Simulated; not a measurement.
```xyz
40
Lattice="7.9734 -0.0151 -0.0148 -0.0151 7.9817 0.0158 -0.0148 0.0158 7.9778" Properties=species:S:1:pos:R:3 pbc="T T T"
Sr     0.0520    -0.0567    -0.0411
Ba     0.0189    -0.0152     3.9673
Sr     0.0444     3.9415    -0.0316
Sr     0.0407     3.9450     3.9354
Sr     4.0460    -0.0654    -0.0502
Ba     4.0071    -0.0232     3.9608
Sr     4.0381     3.9342    -0.0407
Ba     3.9992     3.9692     3.9679
Ti     2.0456     1.9388     1.8938
Ti     2.0425     1.9422     5.9547
Ti     2.0352     5.9130     1.9068
Ti     2.0288     5.9101     5.9587
Ti     6.0484     1.9341     1.8910
Ti     6.0518     1.9403     5.9436
Ti     6.0421     5.9044     1.9034
Ti     6.0422     5.9046     5.9525
O      1.9314     2.0563     0.0415
O      1.9358     2.0527     4.0571
O      1.9346     6.0152     0.0505
O      1.9253     5.9910     4.0634
O      5.9521     2.0419     0.0352
O      5.9734     2.0457     4.0484
O      5.9298     6.0182     0.0440
O      5.9649     5.9870     4.0561
O      1.9513     0.0563     1.9665
O      1.9498     0.0635     6.0737
O      1.9201     4.0405     2.0080
O      1.9265     4.0454     6.0652
O      5.9548     0.0501     1.9648
O      5.9511     0.0573     6.0625
O      5.9581     4.0330     1.9857
O      5.9459     4.0386     6.0737
O     -0.0494     2.0679     2.0098
O     -0.0537     2.0633     6.0640
O     -0.0571     6.0097     1.9990
O     -0.0620     6.0215     6.0917
O      3.9311     2.0383     1.9670
O      3.9245     2.0395     6.0749
O      3.9221     6.0105     1.9837
O      3.9155     6.0158     6.0759
```

Level of theory: PBE (plane waves to 420 eV, PAW). Spin–orbit coupling is left out; the runs are not spin-polarised; PBE gaps are too small against experiment. Its k-point mesh 3×3×3, Fermi–Dirac width 0.01 eV.

### Question
Give the composition and order of this alloy cell, and its volume, bond lengths and gap.

### Answer
A 40-atom cell of (Sr,Ba)TiO3 started in the perovskite structure, site fractions Sr 0.625, Ba 0.375, short-range order +0.11 in the first shell of the mixed sites (0 is random, a negative value favours unlike neighbours), space group P1 at the end.
```
Item                                                                                  Result
----------------------------------------------  --------------------------------------------
volume per atom                                                                     12.69 Å³
O–Sr bonds                                      2.805 Å on average, from 2.668 to 2.997 (60)
O–Ti bonds                                      2.000 Å on average, from 1.860 to 2.169 (48)
Sr–Ti contacts (not bonds)                      3.441 Å on average, from 3.406 to 3.495 (40)
Ba–O bonds                                      2.854 Å on average, from 2.757 to 2.955 (36)
PBE gap over the mesh and listed points off it                                       2.35 eV
```
